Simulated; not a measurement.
Consider K$_{2}$S in the anti-fluorite structure (space group Fm-3m, No. 225; a = 7.4620 Å). Axes: x, y, z lie along the cube axes.

The values are results of an electronic-structure code, PBE, PAW, cutoff 420 eV, no SOC, not measurements.

Before the change:

- Pressure = 0.01 GPa
- Band gap = 2.32 eV

Now apply this change: biaxial strain −0.83 %, plane normal [111], relaxed out of plane (Cartesian); in-plane vectors clamped, the third vector and the atoms free.

Q: What happens to the energy relative to the base, out-of-plane strain, pressure and band gap?

A: The energy increases by 0.5 meV/atom; the out-of-plane strain comes out as +0.73 %; the pressure (mean of the normal stresses, compression positive) rises by 0.177 GPa, from 0.01 GPa to 0.18 GPa; the band gap goes up by 0.015 eV, from 2.32 eV to 2.34 eV.

Whether these cells are dynamically stable was not tested.
